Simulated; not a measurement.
Structure of molten germanium oxide (Ge$_{18}$O$_{36}$) (periodic cell): The frame is taken from the liquid, at a set temperature of 2300 K (mean kinetic temperature of the stretch 2329 K), run with the CHGNet potential and a short-range wall. O atoms were pushed apart under 1.9 Å during the dynamics, to hinder bonds among them. The volume is set by the preparation, not predicted. It is a model cell: composition and starting density were chosen by hand, and all elements were melted together. The stretch lasted under a few ps.

```yaml
crystal:
  lattice:
    - [9.14949, 0.00000, 0.00000]
    - [0.00000, 9.14949, 0.00000]
    - [0.00000, 0.00000, 9.14949]
  atoms:
    - { symbol: Ge, position: [0.05210, 0.49610, 0.76640] }
    - { symbol: Ge, position: [0.15242, 0.15693, 0.88305] }
    - { symbol: Ge, position: [0.90509, 0.32156, 0.08254] }
    - { symbol: Ge, position: [0.37489, 0.57123, 0.60568] }
    - { symbol: Ge, position: [0.96414, 0.14506, 0.33154] }
    - { symbol: Ge, position: [0.62582, 0.44419, 0.70956] }
    - { symbol: Ge, position: [0.82439, 0.63427, 0.96241] }
    - { symbol: Ge, position: [0.33201, 0.87707, 0.02391] }
    - { symbol: Ge, position: [0.64516, 0.40646, 0.37432] }
    - { symbol: Ge, position: [0.99033, 0.22789, 0.59116] }
    - { symbol: Ge, position: [0.24221, 0.96526, 0.56431] }
    - { symbol: Ge, position: [0.48611, 0.07787, 0.31472] }
    - { symbol: Ge, position: [0.88279, 0.84565, 0.48348] }
    - { symbol: Ge, position: [0.54670, 0.87187, 0.72814] }
    - { symbol: Ge, position: [0.36039, 0.63062, 0.28508] }
    - { symbol: Ge, position: [0.75789, 0.10447, 0.88654] }
    - { symbol: Ge, position: [0.31326, 0.42592, 0.05983] }
    - { symbol: Ge, position: [0.75857, 0.86603, 0.21519] }
    - { symbol: O, position: [0.41522, 0.83542, 0.59322] }
    - { symbol: O, position: [0.15449, 0.97519, 0.97069] }
    - { symbol: O, position: [0.53095, 0.63243, 0.71302] }
    - { symbol: O, position: [0.25254, 0.52678, 0.76272] }
    - { symbol: O, position: [0.31850, 0.29126, 0.93990] }
    - { symbol: O, position: [0.01019, 0.67103, 0.88392] }
    - { symbol: O, position: [0.80912, 0.73308, 0.36664] }
    - { symbol: O, position: [0.16335, 0.49745, 0.19121] }
    - { symbol: O, position: [0.79857, 0.17144, 0.05692] }
    - { symbol: O, position: [0.05289, 0.37298, 0.90136] }
    - { symbol: O, position: [0.39465, 0.01425, 0.17813] }
    - { symbol: O, position: [0.65708, 0.28221, 0.83274] }
    - { symbol: O, position: [0.21819, 0.12126, 0.70456] }
    - { symbol: O, position: [0.46518, 0.54131, 0.11883] }
    - { symbol: O, position: [0.53453, 0.25141, 0.30687] }
    - { symbol: O, position: [0.05933, 0.23024, 0.16882] }
    - { symbol: O, position: [0.40517, 0.80562, 0.86277] }
    - { symbol: O, position: [0.61841, 0.96885, 0.87014] }
    - { symbol: O, position: [0.76878, 0.80064, 0.02678] }
    - { symbol: O, position: [0.00018, 0.41293, 0.58557] }
    - { symbol: O, position: [0.85861, 0.30655, 0.29622] }
    - { symbol: O, position: [0.94313, 0.94846, 0.26914] }
    - { symbol: O, position: [0.48266, 0.37073, 0.60952] }
    - { symbol: O, position: [0.96674, 0.11525, 0.78841] }
    - { symbol: O, position: [0.77455, 0.87192, 0.63779] }
    - { symbol: O, position: [0.27468, 0.60394, 0.46131] }
    - { symbol: O, position: [0.59487, 0.92326, 0.33067] }
    - { symbol: O, position: [0.37242, 0.06042, 0.47136] }
    - { symbol: O, position: [0.29711, 0.78183, 0.23367] }
    - { symbol: O, position: [0.72001, 0.59165, 0.81402] }
    - { symbol: O, position: [0.83903, 0.09675, 0.50492] }
    - { symbol: O, position: [0.81280, 0.50616, 0.10103] }
    - { symbol: O, position: [0.07664, 0.86409, 0.56825] }
    - { symbol: O, position: [0.73837, 0.39282, 0.53715] }
    - { symbol: O, position: [0.10688, 0.18082, 0.45335] }
    - { symbol: O, position: [0.50767, 0.53432, 0.38929] }
```

Computed with PBE, scalar-relativistic without spin-orbit coupling (plane waves to 420 eV, PAW). Sampling: the zone centre alone; Fermi-Dirac width 0.1 eV; no spin polarisation.

**Question.** What static pressure (without the ions' kinetic part) does the frame have on this sampling and cutoff?

**Answer.** 1.96 GPa

**Question.** Which atoms bear the largest forces, and how large is the r.m.s. force component?

**Answer.** Ge15 (8.19 eV/Å along [0.16, -0.98, 0.08]), O29 (7.68 eV/Å along [-0.41, -0.13, -0.90]), O47 (7.62 eV/Å along [-0.30, 0.79, -0.54]), Ge13 (7.04 eV/Å along [0.38, 0.65, 0.66]), Ge10 (5.47 eV/Å along [-0.52, -0.66, 0.55]), Ge1 (5.43 eV/Å along [0.42, 0.86, -0.30]), Ge17 (5.37 eV/Å along [-0.37, 0.63, 0.68]), O28 (5.32 eV/Å along [-0.29, -0.73, 0.62]). The r.m.s. component is 2.23 eV/Å.
